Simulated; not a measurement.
# A computed series for TiAl: thickness series

Base system: TiAl in the CsCl type structure (space group Pm-3m, No. 221; a cell from a computed database, its experimental status unchecked).

```xyz
2
Lattice="3.1562 0.0000 0.0000 0.0000 3.1562 0.0000 0.0000 0.0000 3.1562" Properties=species:S:1:pos:R:3 pbc="T T T"
Ti     0.0000     0.0000     0.0000
Al     1.5781     1.5781     1.5781
```

Cartesian axes are those of the cell as printed.

Free-standing slabs (2 atom(s) a layer) normal to [110] with 15 Å of vacuum; in-plane cell held at bulk.

All numbers come from PBEsol/PAW, without spin-orbit coupling.

Notes on the quantities. layer's space group: with vacuum; excess energy per area of both faces: slab less bulk energy over the cell's area: twice a surface energy; uncertain by up to 0.2 J/m².

| case | layer's space group | excess energy per area of both faces | shortest interatomic distance | thickness between the outermost nuclei |
|---|---|---|---|---|
| base | – | – | 2.733 Å | – |
| 1 layer | Pmmm (No. 47) | – | 2.733 Å | – |
| 2 layers | Pmma (No. 51) | 3.60 J/m² | 2.762 Å | 2.77 Å |
| 3 layers | Pmmm (No. 47) | 3.6 J/m² | 2.714 Å | 4.80 Å |
| 4 layers | Pmma (No. 51) | 3.4 J/m² | 2.760 Å | 7.45 Å |
| 5 layers | Pmmm (No. 47) | 3.4 J/m² | 2.692 Å | 9.41 Å |
| 6 layers | Pmma (No. 51) | 3.2 J/m² | 2.765 Å | 12.19 Å |
| 7 layers | Pmmm (No. 47) | 3.4 J/m² | 2.684 Å | 13.97 Å |

Slab and bulk use different k-meshes, which limits the precision of the excess energy. No phonon test of stability was made. All final runs are without spin polarisation. An odd electron count without spin: TiAl. TiAl has a high density of states at the Fermi level and may be magnetic at this level.
